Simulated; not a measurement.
Start of a relaxation of fcc Cu (1 1 0) on diamond (1 1 0) (film strained to the substrate, started from cuts of the bulks and a machine-learned relaxation; slabs C24 and Cu8, which can lie off the formulas), prepared with a machine-learned potential:

```xyz
32
Lattice="2.5255 0.0000 -0.0014 2.5255 3.5715 -0.0054 -0.6460 -1.2211 26.8442" Properties=species:S:1:pos:R:3 pbc="T T T"
C      1.8918     1.7537     2.1999
C      3.1546     2.6402     2.1928
C      0.6290     0.0263     1.0626
C      1.8916     0.7533     1.0111
C      1.8913     1.7614     4.7469
C      3.1540     2.6567     4.7481
C      0.6289    -0.0334     3.4895
C      1.8917     0.8677     3.4828
C      1.8918     1.7692     7.2696
C      3.1546     2.6615     7.2690
C      0.6286    -0.0196     6.0132
C      1.8914     0.8725     6.0102
C      1.8948     1.7744     9.7914
C      3.1576     2.6666     9.7887
C      0.6302    -0.0131     8.5329
C      1.8929     0.8794     8.5316
C      1.8992     1.7735    12.3195
C      3.1623     2.6761    12.3149
C      0.6345    -0.0118    11.0548
C      1.8973     0.8835    11.0545
C      1.9043     1.8791    14.7773
C      3.1624     2.6009    14.7573
C      0.6380    -0.0017    13.6116
C      1.9005     0.8842    13.6063
Cu     1.2105    -0.0320    18.1010
Cu     2.4754     1.7146    16.7992
Cu     1.2443    -0.0153    20.7015
Cu     2.4899     1.7610    19.3724
Cu     1.2495     0.0251    23.3266
Cu     2.5125     1.7865    21.9978
Cu     1.2479     0.1031    25.9266
Cu     2.5115     1.8330    24.6002
```

Computed with PBE (plane waves to 420 eV, PAW). No spin–orbit coupling; the runs are not spin-polarised. Its k-point mesh 15×9×1, Fermi–Dirac width 0.05 eV.

Held fixed: cell quantities a, b, gamma; free forces relaxed under 0.04 eV/Å.

Question: What does it relax into, and how much energy is released?

Answer: The energy falls by 0.711 eV, and the end has space group P1.

```xyz
32
Lattice="2.5253 0.0004 0.0275 2.5258 3.5708 -0.0646 -0.3396 -1.8831 26.3427" Properties=species:S:1:pos:R:3 pbc="T T T"
C      1.9634     1.3200     2.0253
C      3.2263     2.1919     2.0134
C      0.7137    -0.4704     0.8337
C      1.9770     0.3487     0.8095
C      1.9358     1.3765     4.5557
C      3.1985     2.2676     4.5460
C      0.6868    -0.4406     3.3249
C      1.9494     0.4482     3.3147
C      1.9081     1.4415     7.0809
C      3.1709     2.3340     7.0714
C      0.6591    -0.3766     5.8505
C      1.9218     0.5156     5.8411
C      1.8806     1.5074     9.6061
C      3.1433     2.3994     9.5962
C      0.6315    -0.3110     8.3756
C      1.8942     0.5815     8.3663
C      1.8529     1.5745    12.1325
C      3.1157     2.4621    12.1183
C      0.6039    -0.2443    10.9012
C      1.8666     0.6464    10.8920
C      1.8259     1.6952    14.5718
C      3.0890     2.4505    14.5173
C      0.5759    -0.1547    13.4408
C      1.8387     0.6909    13.4270
Cu     1.7763    -0.2507    17.7534
Cu     3.0573     1.4597    16.3768
Cu     1.7402    -0.1847    20.3669
Cu     3.0219     1.5664    18.9888
Cu     1.7041    -0.1159    22.9888
Cu     2.9861     1.6361    21.6099
Cu     1.6677    -0.0819    25.6375
Cu     2.9500     1.6942    24.2171
```
